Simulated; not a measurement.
Cell and atoms of amorphous silicon carbide (Si24C40): The frame is taken from the quench, at a set temperature of 300 K (mean kinetic temperature of the stretch 362 K), run with the CHGNet potential and a short-range wall. The volume is set by the preparation, not predicted. It is a model cell: composition and starting density were chosen by hand, and all elements were melted together. Levels lie close to the Fermi energy in this frame, and no moments were tried. The stretch lasted under a few ps.

```xyz
64
Lattice="8.6086 0.0000 0.0000 0.0000 8.6086 0.0000 0.0000 0.0000 8.6086" Properties=species:S:1:pos:R:3 pbc="T T T"
Si     8.0206     5.9408     1.5986
Si     4.0262     1.9991     5.8268
Si     0.3994     0.6482     2.1895
Si     6.2307     8.3104     1.9763
Si     5.0691     1.5165     0.4099
Si     0.9557     4.4598     3.3713
Si     4.3585     5.2083     4.8690
Si     3.5839     5.2293     2.3512
Si     2.1821     0.8606     8.5214
Si     1.7390     2.2711     3.2227
Si     7.1798     2.8999     1.8947
Si     4.5830     2.4246     2.5283
Si     6.3071     8.0510     6.0353
Si     7.8747     6.7201     3.9508
Si     7.1392     1.0679     4.5116
Si     1.2930     4.6724     5.8451
Si     3.1483     5.2234     8.2338
Si     1.0422     3.6920     0.1665
Si     8.2728     5.8695     7.9011
Si     0.9520     2.4013     6.1007
Si     7.4938     1.7179     7.6096
Si     6.8655     4.0403     5.0157
Si     2.6817     8.5049     4.3426
Si     3.1106     8.1183     1.7312
C      3.0323     3.3457     2.1327
C      8.0517     8.0494     5.2343
C      7.3176     1.0855     2.6987
C      2.9013     7.3612     6.8471
C      6.7284     5.0702     7.5198
C      2.5540     5.8067     4.9112
C      5.9270     3.6871     3.2086
C      6.3871     6.2881     2.7979
C      2.3170     1.6733     4.9091
C      1.8581     7.2692     2.9882
C      5.2375     0.6986     5.0831
C      4.2989     6.9351     7.0830
C      4.4322     3.8217     6.0906
C      4.5237     0.4653     2.6661
C      0.6806     7.8982     7.3325
C      0.7092     2.0587     8.0134
C      2.8312     3.6320     0.6872
C      5.9385     4.1067     8.1261
C      6.3870     2.8280     0.1333
C      0.4879     7.3647     2.5567
C      4.5065     4.1203     7.5561
C      4.8192     7.0921     8.4592
C      3.9461     6.5151     0.8759
C      1.3318     5.1381     7.6337
C      5.7358     8.3017     0.1827
C      6.3382     5.4282     6.2196
C      7.6552     2.3377     5.7359
C      5.2359     6.5247     5.9893
C      3.7713     3.0612     8.2640
C      3.7431     1.6855     7.7541
C      4.4955     8.5941     4.0383
C      0.0335     4.1094     1.7903
C      2.1083     7.2738     5.5516
C      8.3521     5.0619     4.6909
C      8.0938     7.7410     7.9590
C      6.8643     8.4359     7.8401
C      2.1863     5.8226     3.3699
C      2.0877     7.8544     7.8726
C      0.7098     7.6742     5.9005
C      5.3397     5.1732     3.0548
```

Computed with PBE, scalar-relativistic without spin-orbit coupling (plane waves to 420 eV, PAW). Sampling: one k-point at (1/4, 1/4, 1/4); Fermi-Dirac width 0.05 eV; no spin polarisation. One k-point is coarse where levels lie close to the Fermi energy, as here: forces can move by some tenths of an eV/Å on a denser mesh.

Problem. What static pressure (without the ions' kinetic part) does the frame have on this sampling and cutoff?

Solution. 5.52 GPa

Problem. Give the DFT forces beside those of the CHGNet potential, and the mean absolute difference of the components.

Solution. 
| atom | Fx | Fy | Fz | Fx CHGNet | Fy CHGNet | Fz CHGNet |
|---|---|---|---|---|---|---|
| Si1 | -0.58 | 0.04 | -0.05 | -0.19 | -0.22 | 0.91 |
| Si2 | 0.08 | 0.00 | 0.89 | -0.70 | 0.24 | 0.42 |
| Si3 | 0.66 | -1.18 | -0.91 | -0.16 | -0.42 | -0.05 |
| Si4 | -1.74 | -1.43 | 1.75 | -0.89 | -1.37 | 1.39 |
| Si5 | -0.62 | 0.96 | -0.56 | 0.10 | -0.40 | -0.38 |
| Si6 | -1.23 | -1.29 | -0.47 | -1.61 | -0.55 | -0.17 |
| Si7 | 0.01 | 1.86 | 1.64 | 0.39 | 0.68 | 0.21 |
| Si8 | 1.67 | -0.82 | -1.78 | 1.01 | 0.09 | -1.13 |
| Si9 | -0.12 | 1.71 | 1.43 | 0.19 | 1.68 | 0.43 |
| Si10 | 0.74 | 1.61 | 0.59 | 0.78 | 0.51 | -0.06 |
| Si11 | -0.70 | 1.07 | 0.56 | -0.49 | 0.40 | 0.58 |
| Si12 | 0.27 | -0.48 | -0.58 | 0.15 | 0.19 | 0.48 |
| Si13 | -0.35 | -0.55 | 0.44 | -0.10 | -0.34 | 0.20 |
| Si14 | -0.40 | -0.17 | 0.46 | -0.31 | -0.47 | -0.16 |
| Si15 | 0.24 | 0.43 | 1.08 | 0.21 | -0.51 | 1.13 |
| Si16 | -0.53 | 0.34 | -0.64 | -0.62 | 0.67 | -0.29 |
| Si17 | -0.67 | 2.42 | 1.28 | 0.02 | 1.10 | 0.89 |
| Si18 | 0.14 | -0.35 | 1.41 | -0.83 | -0.03 | 0.96 |
| Si19 | 1.13 | 1.54 | 1.96 | -0.37 | 0.67 | 1.31 |
| Si20 | 0.15 | -0.02 | -0.85 | -0.20 | -0.22 | -0.27 |
| Si21 | 0.25 | 0.86 | -0.43 | 0.00 | 0.78 | -0.47 |
| Si22 | 0.27 | -1.66 | -0.17 | 0.29 | -1.37 | -0.20 |
| Si23 | -0.54 | -0.62 | 0.66 | -0.11 | -0.01 | -0.21 |
| Si24 | -0.02 | -0.40 | -1.31 | -0.29 | -0.46 | 0.00 |
| C25 | 0.69 | -0.23 | 1.60 | 0.36 | -0.27 | 0.95 |
| C26 | -1.71 | -0.38 | -1.72 | 0.04 | -0.53 | -0.90 |
| C27 | -0.46 | 1.18 | -1.75 | 0.46 | 1.17 | -1.21 |
| C28 | 0.99 | -0.08 | -0.50 | 0.68 | -0.02 | 0.42 |
| C29 | -0.56 | -1.39 | 0.33 | 0.23 | -0.17 | -0.12 |
| C30 | -1.01 | 0.53 | -0.40 | -1.01 | 0.68 | -0.30 |
| C31 | 0.46 | -0.07 | 0.09 | -0.19 | 0.26 | -0.18 |
| C32 | 1.76 | 1.35 | -0.86 | -0.03 | 1.09 | -1.19 |
| C33 | 0.60 | -0.71 | 0.63 | -0.36 | -0.01 | 0.68 |
| C34 | 1.59 | 0.00 | -0.98 | 1.23 | 0.62 | -0.56 |
| C35 | 1.65 | 0.15 | -0.38 | 0.67 | 0.06 | -0.17 |
| C36 | -0.91 | -0.50 | 0.34 | -0.29 | -0.04 | -0.05 |
| C37 | 0.94 | -0.96 | -1.75 | 0.16 | -0.77 | -0.79 |
| C38 | 0.98 | -1.90 | 0.25 | 0.75 | -0.42 | -0.31 |
| C39 | 3.99 | 0.03 | -3.33 | 2.55 | 0.18 | -1.20 |
| C40 | 0.62 | -1.10 | -1.24 | 0.51 | -0.85 | -0.57 |
| C41 | 0.35 | -0.13 | -0.41 | 0.40 | -0.21 | -0.84 |
| C42 | -0.18 | -0.65 | -0.51 | -0.54 | -0.39 | -0.04 |
| C43 | 1.70 | -0.41 | -0.47 | 0.64 | 0.03 | -0.07 |
| C44 | -2.16 | 0.22 | 0.01 | -1.18 | -0.02 | -0.52 |
| C45 | 0.08 | -1.34 | -0.29 | 0.63 | -0.71 | -0.57 |
| C46 | -0.32 | 1.66 | 1.85 | -0.55 | 0.58 | 0.59 |
| C47 | -1.02 | 0.43 | -0.13 | -1.06 | -0.23 | -0.26 |
| C48 | -0.61 | -0.23 | 0.00 | 0.39 | -0.12 | 0.07 |
| C49 | 0.11 | -1.58 | 0.15 | -0.55 | -0.87 | 0.24 |
| C50 | -2.53 | 1.82 | 0.16 | -1.58 | 0.63 | -0.24 |
| C51 | 0.04 | 0.87 | 0.22 | -0.05 | 0.77 | 0.03 |
| C52 | 0.90 | -1.34 | -0.42 | 0.80 | -0.87 | -0.02 |
| C53 | -1.45 | -0.78 | 1.30 | -1.02 | -0.28 | 0.86 |
| C54 | -1.20 | 0.59 | -1.24 | -0.21 | 0.42 | -0.35 |
| C55 | -1.33 | 0.42 | 1.05 | -0.47 | 0.43 | 0.29 |
| C56 | -0.26 | -0.23 | -1.44 | -0.25 | 0.15 | -0.64 |
| C57 | 1.83 | -2.41 | 1.52 | 1.19 | -1.10 | -0.11 |
| C58 | 1.86 | 0.01 | -0.41 | 1.52 | -0.60 | -0.10 |
| C59 | -1.49 | -1.01 | 2.23 | -0.71 | -1.07 | 1.32 |
| C60 | 0.14 | 2.56 | -1.84 | 0.76 | 1.20 | -1.35 |
| C61 | 1.09 | 1.78 | 0.35 | 0.86 | 0.67 | 0.67 |
| C62 | -2.56 | -0.88 | -1.66 | -1.86 | -0.89 | -0.96 |
| C63 | -0.67 | 1.39 | 2.16 | -0.49 | 0.76 | 0.96 |
| C64 | -0.06 | -0.57 | 1.10 | 1.30 | 0.08 | 1.01 |
(forces in eV/Å)
Mean absolute difference 0.544 eV/Å against an r.m.s. DFT component of 1.13 eV/Å.
